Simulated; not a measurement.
Cell and atoms of amorphous silicon carbide (Si$_{24}$C$_{40}$):

```xyz
64
Lattice="8.6834 0.0000 0.0000 0.0000 8.6834 0.0000 0.0000 0.0000 8.6834" Properties=species:S:1:pos:R:3 pbc="T T T"
Si     7.9534     7.6763     3.2415
Si     2.7934     2.8257     2.7205
Si     3.5144     1.2512     6.4845
Si     7.5023     3.0504     6.5023
Si     5.0056     2.3049     4.2354
Si     0.0421     4.2904     4.1781
Si     7.9647     1.6493     1.7944
Si     7.4848     1.2048     7.8925
Si     4.9626     8.0254     4.0611
Si     4.0111     7.6389     6.3021
Si     1.7844     2.9651     5.7967
Si     5.8081     5.2362     8.0002
Si     1.6317     0.2385     8.1516
Si     2.2396     6.3289     3.6116
Si     6.4458     7.0294     1.3713
Si     5.3710     5.1297     3.1651
Si     5.0676     0.9904     8.5785
Si     0.3384     5.9846     1.0971
Si     7.5945     4.6088     2.2256
Si     1.5800     5.7505     7.3778
Si     2.0112     0.4547     4.1169
Si     3.6540     7.7772     1.2540
Si     5.2671     3.4327     0.9942
Si     2.9780     5.5818     0.5865
C      4.5855     3.4155     2.7320
C      3.0318     1.9867     4.6452
C      4.8244     4.1657     5.9459
C      7.5501     4.7902     7.2746
C      3.7920     4.2156     6.9104
C      1.7437     2.6139     0.0037
C      7.5424     8.4997     6.5342
C      0.2067     3.3331     1.6987
C      0.1548     4.7801     8.2115
C      8.5973     1.2577     4.6245
C      2.5671     4.6913     6.2097
C      8.6445     0.2017     5.7122
C      0.6592     3.5050     0.2672
C      3.0926     5.3198     4.9404
C      6.1957     6.8459     3.2585
C      5.3765     7.8473     0.1448
C      5.6954     2.9505     5.9631
C      3.2237     7.8844     3.1541
C      5.9868     0.8565     3.8497
C      8.6792     0.3041     0.5474
C      8.5988     5.8234     5.2416
C      1.2820     3.9676     2.6966
C      5.5999     7.0434     7.4792
C      0.6120     6.9196     4.4900
C      4.4380     4.9908     4.8144
C      6.1184     5.1585     1.2046
C      7.6674     5.9829     6.2997
C      2.5051     1.9461     1.0671
C      0.0326     2.7128     5.0971
C      3.2256     0.7672     0.5411
C      8.2682     7.6694     1.2745
C      4.1772     4.3129     8.3385
C      1.8216     5.2939     2.1001
C      1.8945     7.5160     6.7746
C      7.4714     0.8363     3.5469
C      1.9419     1.9572     7.3399
C      5.1371     1.8660     6.8843
C      6.9890     7.2196     6.7487
C      6.4071     1.9862     0.7234
C      1.1790     8.0088     5.4827
```

Level of theory: PBE, scalar-relativistic without spin-orbit coupling (plane waves to 420 eV, PAW).

A CHGNet melt-quench gave the starting glass, which DFT then relaxed. The hot cell started wider than the set density and was brought back towards it in steps. It is the lowest in DFT energy of 2 quenches. It is a model cell: composition and starting density were chosen by hand, and all elements were melted together. No dispersion term was used. A short ab initio anneal came between quench and relaxation. Its density started from a set value of 3.04 and ended at 2.93 g/cm³. The quench (nominally 860 K/ps over its main leg) was far faster than any real one, so the model tends to hold more defects than a real film. Values belong to this one cell and scatter from quench to quench. The volume was free in the relaxation, at fixed shape. Stress components on the final sampling reach 4.0 GPa. On a 2×2×2 Γ-centred mesh force components of up to 0.22 eV/Å stay, since the relaxation ran on one k-point at (1/4, 1/4, 1/4).

Neighbours within Si-Si 2.66 Å, Si-C 2.24 Å, C-C 1.78 Å count as bonded.

Problem. Give the coordination numbers, mean bond lengths and angles.

Solution. 
```json
{
  "Mean coordination of Si": "4.46 (1 with 3, 13 with 4, 8 with 5, 2 with 6)",
  "Mean coordination of C": "3.67 (15 with 3, 23 with 4, 2 with 5)",
  "Mean Si-C bond": "1.930 Å (spread 0.068 Å, 81 counted)",
  "Mean C-C bond": "1.509 Å (spread 0.059 Å, 33 counted)",
  "Mean Si-Si bond": "2.430 Å (spread 0.104 Å, 13 counted)",
  "Bond angle at Si": "mean 104.8°, spread 25.0°",
  "Bond angle at C": "mean 111.1°, spread 15.8°"
}
```
